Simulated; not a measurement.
Take Gd in the hcp (Mg type) structure (space group P6_3/mmc, No. 194; ferromagnetic) as the base.

Gd is taken in the hexagonal space group P6₃/mmc (No. 194), the hcp (Mg type) structure, Pearson symbol hP2. Lattice parameters: a = b = 3.648 Å, c = 5.834 Å, α = β = 90.00°, γ = 120.00°. Gd on 2d sees 12 Gd at 3.598–3.648 Å (anticuboctahedral). (Neighbours: up to the widest gap in distance over summed covalent radii, below 1.35, at either atom.)

The values are results of PBE (PAW, scalar-relativistic without spin-orbit coupling), earlier PAW set, not measurements.

For the base:

```
Item                        Result
-------------------  -------------
Lattice parameter a        3.648 Å
Magnetic state       ferromagnetic
```

It is then changed as follows: the moments start antiparallel in the pattern ↑↓ in a 2-atom cell (no doubling), and the cell is relaxed again.

Starting cell:

```yaml
crystal:
  lattice:
    - [-1.82409, -3.15942, 0.00000]
    - [-1.82409, 3.15942, 0.00000]
    - [0.00000, 0.00000, -5.83429]
  atoms:
    - { symbol: Gd, position: [0.66667, 0.33333, 0.25000] }
    - { symbol: Gd, position: [0.33333, 0.66667, 0.75000] }
```

Signs of the starting moments, in the order of the atoms: + −.

Task: What happens to the energy relative to the base, lattice parameter a and magnetic state?

Result: The energy hardly moves (the antiparallel order ends lower, by less than 0.01 eV per atom); the lattice parameter a falls by 0.030 Å to 3.618 Å; the magnetic state goes from ferromagnetic to antiferromagnetic (moments cancel).

The magnetic state is the one reached from the starting moments; real Gd orders ferromagnetically, so PBE without a Hubbard U on the 4f shell puts these two orders the wrong way round here. The state of the 4f shell was not checked for lower solutions. No phonon test of stability was made.
